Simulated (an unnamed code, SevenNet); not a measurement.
# C axis length of TeO2 (P4₁2₁2, No. 92) at several levels of theory

No measured value is used here.

```csv
level (code),value (Å)
SevenNet-0 (SevenNet),…
LDA (unnamed code),7.373
PBE (unnamed code),7.655
PBE-D3(BJ) (unnamed code),7.536
PBE-D4 (unnamed code),…
r²SCAN (unnamed code),7.704
r²SCAN-D4 (unnamed code),7.648
```

**Question.** Some entries are withheld; supply them.

**Answer.** 
- SevenNet-0 (SevenNet), value (Å): 7.603
- PBE-D4 (unnamed code), value (Å): 7.523

Cutoffs differ between the levels. The unnamed code's density-functional and Hartree–Fock values are scalar-relativistic unless marked +SOC, with PAW data made under PBE.

Machine-learned potentials (SevenNet-0) are trained on DFT data, which may include these solids.
